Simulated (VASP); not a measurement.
**RbCl: band gap against strain**

RbCl (rock salt, Fm-3m, 37.665 Å³/atom and stress up to 0.05 GPa in the relaxed cell, cube axes along x, y and z) under an equal strain ε along all three axes. PBE in VASP (plane waves, PAW), 480 eV, 8×8×8 Γ-centred mesh, Gaussian smearing 0.05 eV; ions are relaxed, or left where forces stay under 0.02 eV/Å, within the symmetry of each cell. Against the start cell, which lies near the measured one, the relaxed cell differs by 5.8 % in volume; the values below rest on it. Gaps are the smallest on the run's k-mesh, which can miss an edge that lies off it, without spin-orbit coupling; in all rows the valence edge lies at Γ and the conduction edge at Γ.

Here s stands for strain and Eg for gap.

| strain (%) | gap (eV) |
|---|---|
| -3.00 | ? |
| -1.50 | 4.966 |
| -1.00 | 4.918 |
| -0.50 | 4.871 |
| 0.00 | 4.825 |
| 0.50 | 4.780 |
| 1.00 | 4.736 |
| 1.50 | 4.693 |

Question: Fit Eg against s with a straight line, and predict the withheld value at s = -3.00.

Answer: Means: s 0, Eg 4.8270. About the means, the sum of products is -0.63700 and the sum of squares of s is 7.0000; the slope is their ratio. Least squares gives Eg = 4.8270 - 0.09100·s. Residuals (row less fit): 0.0025, 0.0000, -0.0015, -0.0020, -0.0015, 0.0000, 0.0025; standard error 0.0020 (degrees of freedom: 5). Over these rows the gap moves by -9.10 ± 0.08 eV per unit strain, or -3.0 eV per unit of ln V. At the withheld row, Eg = 4.8270 - 0.09100 × (-3.0) = 5.1000 eV. The calculation gives 5.115 eV, 0.0150 eV above the prediction (3.6 % of the range of Eg in the table). The row lies outside the fitted rows, so this is an extrapolation. From the scatter of the fitted rows alone, a prediction at this place has a standard error of 0.0032 eV, so the miss is 4.7 times that.

A polynomial of degree 2 through the 12 other runs of the series gives 5.115 there, so most of the miss is curvature that the fit leaves out. Other structures, which can take over under pressure, weren't tried. Rows are the converged runs of the series near zero and its far end, less any whose ions stayed unrelaxed beside relaxed ones; series whose fitted rows scatter by over a few per cent of the range, as at a crossing or softening among them, aren't shown in this form. Most that stay on the fit to the last digits aren't either.
